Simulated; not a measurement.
Take TaN in the rock salt structure (space group Fm-3m, No. 225; a = 4.376 Å) as the base.

Level of theory: plane-wave PAW DFT at the PBEsol level (unnamed code 420 eV), scalar-relativistic without spin-orbit coupling.

For the base:

The volume per atom comes out as 10.47 Å³.

It is then changed as follows: every Ta is replaced by W, then cell and atoms are relaxed.

Tabulated Pauling electronegativity and covalent radius: Ta 1.50, 1.70 Å; W 2.36, 1.62 Å.

### Question
What happens to the volume per atom?

### Answer
The volume per atom drops by 0.46 Å³ to 10.01 Å³.

Stability against distortions was not tested. The final runs are not spin-polarised. An odd electron count without spin: WN. This is not the structure that TaN has at room temperature and ambient pressure.
